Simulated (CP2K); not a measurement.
## A self-consistent single point of SnO₂ (Pnnm, 6 atoms in the cell) with CP2K

Level of theory: PBEsol, GPW, DZVP-MOLOPT-SR-GTH basis, GTH-PBE potentials (GTH_POTENTIALS) run with CP2K.

This input was run:

```
&GLOBAL
  PROJECT sno2
  RUN_TYPE ENERGY_FORCE
  PRINT_LEVEL LOW
&END GLOBAL
&FORCE_EVAL
  METHOD Quickstep
  STRESS_TENSOR ANALYTICAL
  &DFT
    BASIS_SET_FILE_NAME BASIS_MOLOPT
    POTENTIAL_FILE_NAME GTH_POTENTIALS
    &QS
      METHOD GPW
      EPS_DEFAULT 1E-10
    &END QS
    &MGRID
      CUTOFF 450
      REL_CUTOFF 50
      NGRIDS 4
    &END MGRID
    &SCF
      SCF_GUESS ATOMIC
      EPS_SCF 1E-6
      MAX_SCF 100
      ADDED_MOS 6
      &DIAGONALIZATION
        ALGORITHM STANDARD
      &END DIAGONALIZATION
      &MIXING
        METHOD BROYDEN_MIXING
        ALPHA 0.4
        NBUFFER 8
      &END MIXING
    &END SCF
    &KPOINTS
      SCHEME MONKHORST-PACK 5 5 7
    &END KPOINTS
    &XC
      &XC_FUNCTIONAL
        &PBE
          PARAMETRIZATION PBESOL
        &END PBE
      &END XC_FUNCTIONAL
    &END XC
    &PRINT
      &MO
        EIGENVALUES T
        OCCUPATION_NUMBERS T
        NDIGITS 8
        FILENAME mo
        &EACH
          QS_SCF 0
        &END EACH
        ADD_LAST NUMERIC
      &END MO
      &MULLIKEN OFF
      &END MULLIKEN
    &END PRINT
  &END DFT
  &SUBSYS
    &CELL
      A 4.79135200 0.00000000 0.00000000
      B 0.00000000 4.86998700 0.00000000
      C 0.00000000 0.00000000 3.24316900
      PERIODIC XYZ
    &END CELL
    &COORD
      SCALED
      Sn       0.50000000     0.50000000     0.50000000
      Sn       0.00000000     0.00000000     0.00000000
      O        0.29185000     0.32104000     0.00000000
      O        0.70815000     0.67896000     0.00000000
      O        0.79185000     0.17896000     0.50000000
      O        0.20815000     0.82104000     0.50000000
    &END COORD
    &KIND Sn
      BASIS_SET DZVP-MOLOPT-SR-GTH-q4
      POTENTIAL GTH-PBE-q4
    &END KIND
    &KIND O
      BASIS_SET DZVP-MOLOPT-SR-GTH-q6
      POTENTIAL GTH-PBE-q6
    &END KIND
  &END SUBSYS
  &PRINT
    &FORCES ON
    &END FORCES
    &STRESS_TENSOR ON
    &END STRESS_TENSOR
  &END PRINT
&END FORCE_EVAL
```

Output (repeated stretches shortened):

```
 GLOBAL| Method name                                                        CP2K
 GLOBAL| Project name                                                       sno2
 GLOBAL| Run type                                                   ENERGY_FORCE

 TOTAL NUMBERS AND MAXIMUM NUMBERS

  Total number of            - Atomic kinds:                                   2
                             - Atoms:                                          6
                             - Shell sets:                                     6
                             - Shells:                                        30
                             - Primitive Cartesian functions:                 30
                             - Cartesian basis functions:                     84
                             - Spherical basis functions:                     78

  Maximum angular momentum of- Orbital basis functions:                        2
                             - Local part of the GTH pseudopotential:          2
                             - Non-local part of the GTH pseudopotential:      4

 SCF PARAMETERS         Density guess:                                    ATOMIC
                        max_scf:                                             100
                        max_diis:                                              4
                        eps_scf:                                        1.00E-06
                        eps_diis:                                       1.00E-01
                        eps_eigval:                                     1.00E-05
                        level_shift [a.u.]:                             0.000000
                        added MOs                                         6    0
                        Mixing method:                            BROYDEN_MIXING
                                                charge density mixing in g-space
                        No outer SCF

 Extrapolation method: initial_guess

 Number of electrons:                                                         32
 Number of occupied orbitals:                                                 16
 Number of molecular orbitals:                                                22

 Number of orbital functions:                                                 78
 Number of independent orbital functions:                                     78

 SCF WAVEFUNCTION OPTIMIZATION

  Step     Update method      Time    Convergence         Total energy    Change
     1 NoMix/Diag. 0.40E+00      -     1.42603752       -71.0718626130 -7.11E+01
     2 Broy./Diag. 0.40E+00      -     0.30088185       -66.4041107274  4.67E+00
     3 Broy./Diag. 0.40E+00      -     0.01144309       -72.0005869832 -5.60E+00
     4 Broy./Diag. 0.40E+00      -     0.03517972       -70.9773253858  1.02E+00
     5 Broy./Diag. 0.40E+00      -     0.00045232       -70.9338885246  4.34E-02
     6 Broy./Diag. 0.40E+00      -     0.00024320       -70.9421687145 -8.28E-03
     7 Broy./Diag. 0.40E+00      -     0.00004011       -70.9406031408  1.57E-03
     8 Broy./Diag. 0.40E+00      -     0.00001096       -70.9409390010 -3.36E-04
     9 Broy./Diag. 0.40E+00      -     0.00000581       -70.9408405398  9.85E-05
    10 Broy./Diag. 0.40E+00      -     0.00000284       -70.9408293960  1.11E-05
    11 Broy./Diag. 0.40E+00      -     0.00000016       -70.9408341342 -4.74E-06

  *** SCF run converged in    11 steps ***

  Electronic density on regular grids:        -32.0000000002       -0.0000000002
  Core density on regular grids:               31.9999999958       -0.0000000042
  Total charge density on r-space grids:       -0.0000000044
  Total charge density g-space grids:          -0.0000000044

  Overlap energy of the core charge distribution:               0.00000009491086
  Self energy of the core charge distribution:               -181.02554457510971
  Core Hamiltonian energy:                                     50.49712746271775
  Hartree energy:                                              75.66453918513137
  Exchange-correlation energy:                                -16.07695630184960

  Total energy:                                               -70.94083413419932

 ENERGY| Total FORCE_EVAL ( QS ) energy [hartree]            -70.940836089278619

 FORCES| Atomic forces [hartree/bohr]
 FORCES|   Atom     x               y               z               |f|
 FORCES|      1 -3.09469047E-08 -3.77999763E-09 -1.39100868E-12   3.11769032E-08
 FORCES|      2  3.49612368E-08  5.28189684E-09  1.73911412E-12   3.53579767E-08
 FORCES|      3  2.13196971E-03  7.57789728E-04  1.17202817E-10   2.26264008E-03
 FORCES|      4 -2.13196524E-03 -7.57792707E-04  1.20171780E-10   2.26263686E-03
 FORCES|      5  1.65519019E-03 -5.82706308E-04  1.89323107E-12   1.75476528E-03
 FORCES|      6 -1.65519867E-03  5.82708464E-04 -2.42260403E-12   1.75477400E-03
 FORCES| Sum     4.77859939E-13  6.78072430E-10  2.37193330E-10
 FORCES| Total atomic force                                       7.18361416E-10

 STRESS| Analytical stress tensor [bar]
 STRESS|                        x                   y                   z
 STRESS|      x        3.50054579583E+03   7.16754973524E+00  -1.83927292381E-08
 STRESS|      y        7.16754973524E+00   3.29322235972E+03  -4.16743935839E-06
 STRESS|      z       -1.83927292381E-08  -4.16743935839E-06   2.95400009006E+04
 STRESS| 1/3 Trace                                             1.21112563520E+04
```

The run converged in 11 iterations.

The starting cell comes from a database of computed structures (which also holds hypothetical and non-ambient phases and stackings), without a prior relaxation at this level. Its lattice was rescaled by a random factor within 2.5 % of one. Values carry the incompleteness of an atom-centred basis. The potentials were made for another functional than the one used.
